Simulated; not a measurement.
Starting geometry of a relaxation of a model of amorphous Ta16O37N2, as a machine-learned potential (CHGNet) left it. It is a model cell: composition and starting density were chosen by hand, and all elements were melted together.

```xyz
55
Lattice="9.1922 0.0000 0.0000 0.0000 9.1922 0.0000 0.0000 0.0000 9.1922" Properties=species:S:1:pos:R:3 pbc="T T T"
Ta     1.1626     5.6521     2.9295
Ta     0.3724     7.5348     7.7505
Ta     4.4437     4.3401     8.6299
Ta     7.8258     4.9058     0.4396
Ta     4.3662     3.6628     2.6041
Ta     7.3465     4.7395     3.9896
Ta     5.3478     0.8446     7.5014
Ta     8.5351     2.6004     6.7190
Ta     1.2609     2.3962     3.8838
Ta     1.3696     9.1517     1.8314
Ta     2.2171     4.7311     6.3511
Ta     4.4325     0.1282     4.0043
Ta     5.1868     6.6959     6.2413
Ta     5.0716     7.2675     0.8347
Ta     1.3672     2.4703     9.1473
Ta     8.0154     8.0490     4.3924
O      0.0184     1.6843     5.1289
O      8.6913     3.2500     8.8636
O      8.3723     6.2490     8.1859
O      4.7265     1.9483     3.3738
O      6.8017     6.6944     1.0776
O      8.9175     8.2318     6.0713
O      4.3484     0.7091     5.8408
O      4.8504     3.0492     0.9233
O      0.0703     3.9295     3.6662
O      4.6321     6.4904     8.2302
O      4.2031     4.8786     6.5327
O      7.3169     3.5139     5.4295
O      6.3639     8.9246     4.0666
O      6.0929     8.2088     6.8404
O      7.1753     4.1683     2.0965
O      7.1300     1.4819     7.3865
O      0.7022     1.9668     1.9200
O      1.8610     6.5372     7.3111
O      4.4231     8.1973     2.3748
O      0.4398     5.2218     1.1934
O      6.7959     6.2966     5.2290
O      2.3986     3.0783     5.2441
O      6.3963     4.5001     8.4246
O      5.0815     9.0041     9.0908
O      1.9793     5.6865     4.7174
O      4.2495     5.4365     1.2211
O      0.3809     4.2189     6.6048
O      1.8470     7.3406     2.3323
O      8.9840     8.9694     3.0847
O      4.6194     2.5360     7.7532
O      2.4657     3.8990     2.7326
O      5.3824     4.7542     3.7699
O      2.3995     0.6871     3.4992
O      0.8438     1.5474     7.5986
O      4.1079     7.5031     4.9928
O      2.4809     0.9537     0.5790
O      0.4528     8.4801     0.2163
N      8.5948     6.3368     3.6007
N      2.4643     3.8954     8.4101
```

Computed with PBE, scalar-relativistic without spin-orbit coupling (plane waves to 420 eV, PAW). Sampling: the zone centre alone; Fermi-Dirac width 0.02 eV; no spin polarisation. The cell is held.

Bonds are counted up to Ta-Ta 3.12 Å, Ta-O 2.46 Å, Ta-N 2.65 Å, O-O 1.58 Å, O-N 1.64 Å, N-N 1.70 Å. Two cations that share two anions don't count as bonded, nor two that share one unless they lie closer than Ta-Ta 3.04 Å.

Task: What does the relaxation do?

Result: The energy falls by 7 meV/atom in 14 steps, and the largest force component goes from 0.71 to 0.015 eV/Å. Self-consistency was reached. Stress components of up to 1.9 GPa stay. Mean coordination at one set of cut-offs (metal atoms count anions alone where O, N, F or Cl are present): Ta 5.56 to 5.62, O 2.24 to 2.27, N 3.00 to 3.00.

Task: How do the atoms move (Å, apart from the cell's own change and a common shift)?

Result: 
```json
[
 {"atom": "O36", "dx": "0.11", "dy": "-0.48", "dz": "-0.03"},
 {"atom": "Ta15", "dx": "-0.09", "dy": "0.33", "dz": "0.20"},
 {"atom": "O52", "dx": "-0.07", "dy": "0.31", "dz": "0.12"},
 {"atom": "O50", "dx": "0.04", "dy": "0.25", "dz": "0.17"},
 {"atom": "O53", "dx": "0.23", "dy": "0.10", "dz": "-0.14"},
 {"atom": "O33", "dx": "-0.16", "dy": "-0.07", "dz": "0.13"},
 {"atom": "O19", "dx": "0.15", "dy": "0.04", "dz": "0.15"},
 {"atom": "N54", "dx": "-0.01", "dy": "-0.05", "dz": "-0.18"},
 {"atom": "O18", "dx": "-0.18", "dy": "0.03", "dz": "-0.03"},
 {"atom": "O44", "dx": "-0.09", "dy": "-0.07", "dz": "-0.13"},
 {"atom": "O32", "dx": "0.03", "dy": "-0.13", "dz": "-0.07"},
 {"atom": "O40", "dx": "-0.14", "dy": "-0.01", "dz": "-0.04"},
 {"atom": "O34", "dx": "0.04", "dy": "0.08", "dz": "-0.12"},
 {"atom": "O47", "dx": "0.03", "dy": "-0.12", "dz": "-0.03"},
 {"atom": "O46", "dx": "0.13", "dy": "0.01", "dz": "-0.01"},
 {"atom": "O17", "dx": "0.04", "dy": "-0.01", "dz": "0.12"},
 {"atom": "Ta8", "dx": "-0.03", "dy": "0.02", "dz": "0.12"},
 {"atom": "N55", "dx": "0.01", "dy": "0.12", "dz": "0.01"},
 {"atom": "O39", "dx": "0.03", "dy": "0.10", "dz": "0.01"},
 {"atom": "Ta16", "dx": "0.01", "dy": "-0.07", "dz": "-0.08"},
 {"atom": "O30", "dx": "-0.05", "dy": "-0.07", "dz": "0.05"},
 {"atom": "O48", "dx": "0.01", "dy": "-0.04", "dz": "0.09"},
 {"atom": "O35", "dx": "-0.10", "dy": "0.01", "dz": "-0.02"},
 {"atom": "O41", "dx": "0.02", "dy": "-0.02", "dz": "-0.09"},
 {"atom": "O45", "dx": "0.06", "dy": "-0.07", "dz": "-0.02"},
 {"atom": "O25", "dx": "0.00", "dy": "-0.03", "dz": "0.09"},
 {"atom": "Ta9", "dx": "-0.03", "dy": "-0.06", "dz": "0.06"},
 {"atom": "Ta2", "dx": "0.05", "dy": "0.04", "dz": "-0.06"},
 {"atom": "O22", "dx": "-0.02", "dy": "-0.04", "dz": "-0.07"},
 {"atom": "O43", "dx": "-0.02", "dy": "0.08", "dz": "-0.02"},
 {"atom": "O37", "dx": "0.08", "dy": "0.00", "dz": "-0.02"},
 {"atom": "Ta10", "dx": "0.03", "dy": "0.07", "dz": "-0.03"},
 {"atom": "Ta4", "dx": "-0.04", "dy": "0.05", "dz": "0.04"},
 {"atom": "O21", "dx": "-0.04", "dy": "0.06", "dz": "-0.02"},
 {"atom": "Ta13", "dx": "0.03", "dy": "-0.07", "dz": "-0.02"},
 {"atom": "O29", "dx": "0.00", "dy": "-0.06", "dz": "-0.04"},
 {"atom": "Ta1", "dx": "0.00", "dy": "-0.05", "dz": "-0.05"},
 {"atom": "O26", "dx": "-0.06", "dy": "-0.03", "dz": "0.01"},
 {"atom": "O28", "dx": "0.00", "dy": "-0.02", "dz": "0.06"},
 {"atom": "Ta14", "dx": "-0.06", "dy": "0.00", "dz": "-0.02"},
 {"atom": "Ta11", "dx": "-0.03", "dy": "-0.01", "dz": "-0.05"},
 {"atom": "Ta6", "dx": "0.03", "dy": "-0.04", "dz": "0.04"},
 {"atom": "O42", "dx": "0.01", "dy": "0.01", "dz": "0.06"},
 {"atom": "O51", "dx": "0.05", "dy": "-0.02", "dz": "0.02"},
 {"atom": "Ta7", "dx": "-0.01", "dy": "-0.04", "dz": "-0.04"},
 {"atom": "O31", "dx": "-0.04", "dy": "0.02", "dz": "0.02"},
 {"atom": "Ta5", "dx": "0.05", "dy": "0.02", "dz": "-0.01"},
 {"atom": "O20", "dx": "0.02", "dy": "-0.01", "dz": "-0.04"},
 {"atom": "Ta3", "dx": "-0.03", "dy": "-0.03", "dz": "-0.02"},
 {"atom": "O49", "dx": "0.01", "dy": "-0.04", "dz": "0.02"},
 {"atom": "Ta12", "dx": "0.02", "dy": "0.01", "dz": "-0.03"},
 {"atom": "O23", "dx": "0.02", "dy": "0.00", "dz": "-0.03"},
 {"atom": "O24", "dx": "-0.01", "dy": "0.02", "dz": "-0.02"},
 {"atom": "O27", "dx": "-0.02", "dy": "0.00", "dz": "-0.02"},
 {"atom": "O38", "dx": "0.01", "dy": "0.00", "dz": "0.02"}
]
```
